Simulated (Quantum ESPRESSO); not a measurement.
## Worked example: self-consistent single point of TaRu (Pm-3m, 2 atoms in the cell) in Quantum ESPRESSO

Method of the run: PBEsol, GBRV 1.5 ultrasoft (PBESOL) pseudopotentials (plane waves; Quantum ESPRESSO).

Input as run:

```fortran
&CONTROL
   calculation = 'scf',
   outdir = './tmp/',
   pseudo_dir = './',
   tprnfor = .true.,
   tstress = .true.,
/
&SYSTEM
   ibrav = 0,
   nat = 2,
   ntyp = 2,
   ecutwfc = 40,
   ecutrho = 320,
   occupations = 'smearing',
   smearing = 'fermi-dirac',
   degauss = 0.0073499,
/
&ELECTRONS
   conv_thr = 1.0d-10,
   mixing_beta = 0.4,
/
ATOMIC_SPECIES
Ru   101.0700  ru_pbesol_v1.2.uspp.F.UPF
Ta   180.9479  ta_pbesol_v1.uspp.F.UPF
ATOMIC_POSITIONS {crystal}
Ru    0.00000000    0.00000000    0.00000000
Ta    0.50000000    0.50000000    0.50000000
K_POINTS {automatic}
7 7 7  0 0 0
CELL_PARAMETERS {angstrom}
   3.18700000     0.00000000     0.00000000
   0.00000000     3.18700000     0.00000000
   0.00000000     0.00000000     3.18700000
```

Log, with long lists cut:

```
     Message from routine setup:
     using ibrav=0 with symmetry is DISCOURAGED, use correct ibrav instead
     G-vector sticks info
     --------------------
     sticks:   dense  smooth     PW     G-vecs:    dense   smooth      PW
     Sum         933     465    145                21247     7497    1357

     bravais-lattice index     =            0
     lattice parameter (alat)  =       6.0226  a.u.
     unit-cell volume          =     218.4453 (a.u.)^3
     number of atoms/cell      =            2
     number of atomic types    =            2
     number of electrons       =        29.00
     number of Kohn-Sham states=           19
     kinetic-energy cutoff     =      40.0000  Ry
     charge density cutoff     =     320.0000  Ry
     scf convergence threshold =      1.0E-10
     mixing beta               =       0.4000
     number of iterations used =            8  plain     mixing
     Exchange-correlation= SLA  PW   PSX  PSC
                           (   1   4  10   8   0   0   0)

     crystal axes: (cart. coord. in units of alat)
               a(1) = (   1.000000   0.000000   0.000000 )
               a(2) = (   0.000000   1.000000   0.000000 )
               a(3) = (   0.000000   0.000000   1.000000 )

     reciprocal axes: (cart. coord. in units 2 pi/alat)
               b(1) = (  1.000000  0.000000  0.000000 )
               b(2) = (  0.000000  1.000000  0.000000 )
               b(3) = (  0.000000  0.000000  1.000000 )

     ./ru_pbesol_v1.2.uspp.F.UPF
     Pseudo is Ultrasoft + core correction, Zval = 16.0
     Using radial grid of  967 points,  6 beta functions with:
     Q(r) pseudized with  8 coefficients,  rinner =    1.300   1.300   1.300
                                                       1.300   1.300

     ./ta_pbesol_v1.uspp.F.UPF
     Pseudo is Ultrasoft + core correction, Zval = 13.0
     Using radial grid of  921 points,  7 beta functions with:
     Q(r) pseudized with  6 coefficients,  rinner =    1.300   1.300   1.300
                                                       1.300   1.300   1.300
                                                       1.300

     atomic species   valence    mass     pseudopotential
     Ru               16.00   101.07000     Ru( 1.00)
     Ta               13.00   180.94790     Ta( 1.00)

     48 Sym. Ops., with inversion, found

   Cartesian axes

     site n.     atom                  positions (alat units)
         1        Ru     tau(   1) = (   0.0000000   0.0000000   0.0000000  )
         2        Ta     tau(   2) = (   0.5000000   0.5000000   0.5000000  )

     number of k points=    20  Fermi-Dirac smearing, width (Ry)=  0.0073
                       cart. coord. in units 2pi/alat
        k(    1) = (   0.0000000   0.0000000   0.0000000), wk =   0.0058309
        k(    2) = (   0.0000000   0.0000000   0.1428571), wk =   0.0349854
        k(    3) = (   0.0000000   0.0000000   0.2857143), wk =   0.0349854
   [... 17 lines left out ...]

     Dense  grid:    21247 G-vectors     FFT dimensions: (  36,  36,  36)

     Smooth grid:     7497 G-vectors     FFT dimensions: (  25,  25,  25)

     Initial potential from superposition of free atoms

     starting charge      27.9990, renormalised to      29.0000

     negative rho (up, down):  1.706E-01 0.000E+00

     Self-consistent Calculation

     iteration #  1     ecut=    40.00 Ry     beta= 0.40
     Davidson diagonalization with overlap
     ethr =  1.00E-02,  avg # of iterations =  2.0

     negative rho (up, down):  1.707E-01 0.000E+00

     total energy              =    -335.79166755 Ry
     estimated scf accuracy    <       1.00460278 Ry

     iteration #  2     ecut=    40.00 Ry     beta= 0.40
     Davidson diagonalization with overlap
     ethr =  3.46E-03,  avg # of iterations =  2.2

     negative rho (up, down):  1.701E-01 0.000E+00

     total energy              =    -335.83331805 Ry
     estimated scf accuracy    <       1.53839235 Ry

     iteration #  3     ecut=    40.00 Ry     beta= 0.40
     Davidson diagonalization with overlap
     ethr =  3.46E-03,  avg # of iterations =  1.6

     negative rho (up, down):  1.712E-01 0.000E+00

     total energy              =    -336.02122612 Ry
     estimated scf accuracy    <       0.08539155 Ry

   [... 7 blocks of this kind left out ...]

     iteration # 11     ecut=    40.00 Ry     beta= 0.40
     Davidson diagonalization with overlap
     ethr =  1.22E-10,  avg # of iterations =  1.0

     negative rho (up, down):  1.721E-01 0.000E+00

     total energy              =    -336.03712180 Ry
     estimated scf accuracy    <          1.2E-09 Ry

     iteration # 12     ecut=    40.00 Ry     beta= 0.40
     Davidson diagonalization with overlap
     ethr =  4.21E-12,  avg # of iterations =  2.3

     negative rho (up, down):  1.721E-01 0.000E+00

     End of self-consistent calculation

          k = 0.0000 0.0000 0.0000 (   925 PWs)   bands (ev):

   -52.0976 -47.6441 -22.0904 -22.0904 -22.0904 -13.9575 -13.9575 -13.9575
    12.2033  15.2026  15.2026  18.6829  18.6829  18.6829  22.0081  22.0081
    25.0296  25.0296  25.0296

          k = 0.0000 0.0000 0.1429 (   936 PWs)   bands (ev):

   -52.0960 -47.6425 -22.1075 -22.0871 -22.0871 -14.0196 -13.9575 -13.9575
    12.6453  15.4245  15.5267  18.6467  18.6467  18.8263  21.5111  22.1753
    23.8176  23.8176  24.7307

   [... 18 blocks of this kind left out ...]

     the Fermi energy is    21.0011 ev

!    total energy              =    -336.03712180 Ry
     estimated scf accuracy    <          3.7E-11 Ry
     smearing contrib. (-TS)   =      -0.00602971 Ry
     internal energy E=F+TS    =    -336.03109208 Ry

     The total energy is F=E-TS. E is the sum of the following terms:
     one-electron contribution =     -59.48700285 Ry
     hartree contribution      =      46.80191462 Ry
     xc contribution           =     -67.73086371 Ry
     ewald contribution        =    -255.61514015 Ry

     convergence has been achieved in  12 iterations

     negative rho (up, down):  1.721E-01 0.000E+00

     Forces acting on atoms (cartesian axes, Ry/au):

     atom    1 type  1   force =     0.00000000    0.00000000    0.00000000
     atom    2 type  2   force =     0.00000000    0.00000000    0.00000000

     Total force =     0.000000     Total SCF correction =     0.000000

     negative rho (up, down):  1.721E-01 0.000E+00
          total   stress  (Ry/bohr**3)                   (kbar)     P=     -125.93
  -0.00085603   0.00000000   0.00000000         -125.93        0.00        0.00
   0.00000000  -0.00085603   0.00000000            0.00     -125.93        0.00
   0.00000000   0.00000000  -0.00085603            0.00        0.00     -125.93

   JOB DONE.
```

The run converged in 12 iterations.

The starting cell comes from a database of published, mostly measured structures (it also holds non-ambient and calculated ones), without a prior relaxation at this level. Spin polarisation is off. With a pressure of about -13 GPa the cell is away from its equilibrium volume at this level.
